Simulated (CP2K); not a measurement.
CP2K run on CdCO3 (R-3c, 10 atoms in the cell): self-consistent single point.

Method: PBEsol, GPW, DZVP-MOLOPT-SR-GTH basis, GTH-PBE potentials (GTH_POTENTIALS) (CP2K).

```xyz
10
Lattice="6.2981 0.0000 0.0000 4.2530 4.6453 0.0000 4.2530 1.8724 4.2512" Properties=species:S:1:pos:R:3 pbc="T T T"
Cd     0.0000     0.0000     0.0000
Cd     7.4021     3.2589     2.1256
C      3.7010     1.6294     1.0628
C     11.1031     4.8883     3.1884
O      7.9540     5.5520     2.1708
O      6.8501     0.9657     2.0804
O      8.4870     3.0139     4.2060
O      6.3171     3.5039     0.0452
O      9.4661     2.8401     1.0628
O      5.3380     3.6776     3.1884
```

Reference input (self-consistent single point, DFT PBEsol, GPW, DZVP-MOLOPT-SR-GTH basis, GTH-PBE potentials (GTH_POTENTIALS)): CUTOFF = 500 Ry; REL_CUTOFF = 50 Ry; KPOINTS/SCHEME = MONKHORST-PACK 6 6 6; GAMMA_CENTERED = T; XC_FUNCTIONAL = PBE:PBESOL; Cd/BASIS_SET = DZVP-MOLOPT-SR-GTH; Cd/POTENTIAL = GTH-PBE-q12; C/BASIS_SET = DZVP-MOLOPT-SR-GTH; C/POTENTIAL = GTH-PBE-q4; O/BASIS_SET = DZVP-MOLOPT-SR-GTH; O/POTENTIAL = GTH-PBE-q6; METHOD = GPW. This run's input differs from it in these lines:

```diff
@@ -35,4 +35,3 @@
     &KPOINTS
-      SCHEME MONKHORST-PACK 6 6 6
-      GAMMA_CENTERED T
+      SCHEME MONKHORST-PACK 3 3 3
     &END KPOINTS
```

Log, with long lists cut:

```
 SCF WAVEFUNCTION OPTIMIZATION

  Step     Update method      Time    Convergence         Total energy    Change
     1 NoMix/Diag. 0.20E+00      -     1.92395537      -199.3127937047 -1.99E+02
     2 Broy./Diag. 0.20E+00      -     0.13900638      -192.0928711369  7.22E+00
     3 Broy./Diag. 0.20E+00      -     0.12455853      -196.9233739696 -4.83E+00
     4 Broy./Diag. 0.20E+00      -     0.01950428      -199.5272856559 -2.60E+00
     5 Broy./Diag. 0.20E+00      -     0.01590686      -199.1615476732  3.66E-01
     6 Broy./Diag. 0.20E+00      -     0.00442178      -199.3218262520 -1.60E-01
   [... 5 lines left out ...]
    12 Broy./Diag. 0.20E+00      -     0.00001158      -199.2847886337 -1.80E-04
    13 Broy./Diag. 0.20E+00      -     0.00000029      -199.2848236340 -3.50E-05
    14 Broy./Diag. 0.20E+00      -     0.00000156      -199.2848087457  1.49E-05
    15 Broy./Diag. 0.20E+00      -     0.00000002      -199.2847971828  1.16E-05
  *** SCF run converged in    15 steps ***

  Overlap energy of the core charge distribution:               0.00000012350615
  Self energy of the core charge distribution:               -423.54234929275447
  Core Hamiltonian energy:                                    127.13034024102869
  Hartree energy:                                             134.32229096394420
  Exchange-correlation energy:                                -37.19507921850606

  Total energy:                                              -199.28479718278149

 ENERGY| Total FORCE_EVAL ( QS ) energy [hartree]           -199.284797718034241

 FORCES| Atomic forces [hartree/bohr]
 FORCES|   Atom     x               y               z               |f|
 FORCES|      1 -1.58867506E-08 -5.97695896E-09 -5.90445657E-09   1.79715189E-08
   [... lines left out ...]

 STRESS| Analytical stress tensor [bar]
 STRESS|                        x                   y                   z
 STRESS|      x       -5.50371885220E+04   2.45836597538E+04   1.60347030593E+04
 STRESS|      y        2.45836597538E+04  -1.00053156548E+05   7.05905432603E+03
 STRESS|      z        1.60347030593E+04   7.05905432603E+03  -1.06271294112E+05
 STRESS| 1/3 Trace                                            -8.71205463940E+04
```

The run converged in 15 iterations. Against the reference run the free energy stays essentially unchanged (within 1 meV/atom), the pressure hardly changes (-8.70 to -8.71 GPa), the largest force hardly changes (1.131 to 1.133 eV/Å) and the gap on the mesh goes from 2.269 to 2.432 eV.

The starting cell comes from a database of computed structures (which also holds hypothetical and non-ambient phases and stackings), without a prior relaxation at this level. Its lattice was rescaled by a random factor within 2.5 % of one. Values carry the incompleteness of an atom-centred basis. The potentials were made for another functional than the one used. With a pressure of about -9 GPa the cell is away from its equilibrium volume at this level. Forces in this geometry exceed 1 eV/Å. Another mesh or the band path of this cell gives a smaller gap, so this value is not converged in the mesh.

Cost on one core of a shared machine: roughly 2 min.
